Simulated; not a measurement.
Take TiO₂ in the rutile structure (space group P4_2/mnm, No. 136; a = 4.591 Å, c = 2.939 Å) as the base.

Levels (PAW): PBEsol (420 eV, spin-orbit coupling left out); r2SCAN (500 eV, no spin-orbit coupling).

Its gap is 1.87 eV with PBEsol and 2.24 eV with r2SCAN.

Now apply this change: full substitution Ti → Ce, then cell and atoms are relaxed.

With PBEsol the gap becomes 2.12 eV.

Problem. If the r2SCAN correction stayed the same, what would the r2SCAN gap be, and what does the r2SCAN run give?

Solution. A rigid correction of +0.37 eV gives 2.49 eV. The r2SCAN run gives 2.45 eV, so the correction itself changes by -0.04 eV.

Single points use the geometry relaxed with PBEsol. No phonon test of stability was made. For CeO2 in this form, whether it has been made was not checked. Starting moments died away, wholly or in part, for Ti → Ce; another magnetic solution may exist. All final runs are without spin polarisation.
